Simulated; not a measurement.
Base system: KZnF3 in the cubic perovskite structure (space group Pm-3m, No. 221; a = 4.127 Å). Axes: x, y, z lie along the cube axes.

Calculations: PBE, spin-orbit coupling left out.

Strains are applied to the cell and any free atomic positions relax; under biaxial strain the out-of-plane vector relaxes too.

One change was made to it. Results:

```tsv
quantity	base	after
hole mass	–	0.59 mₑ out of plane, 2.1 mₑ in plane (at R)
electron mass	0.44 mₑ (at Γ)	0.44 mₑ (at Γ)
band gap	3.71 eV	3.59 eV
```

Task: Name the change that was made.
(A) biaxial strain +0.60 %, plane normal [001], relaxed out of plane
(B) biaxial strain +1.80 %, plane normal [001], relaxed out of plane
(C) biaxial strain +3.00 %, plane normal [001], relaxed out of plane

Result: B, biaxial strain +1.80 %, plane normal [001], relaxed out of plane. For comparison, the band gap in the other runs: biaxial strain +0.60 %, plane normal [001], relaxed out of plane gives 3.67 eV; biaxial strain +3.00 %, plane normal [001], relaxed out of plane gives 3.52 eV.

Effective masses come from finite differences of ±0.01 Å⁻¹. Stability against distortions was not tested. Many cubic perovskites are stable only at high temperature; tilts and polar distortions were not tested.
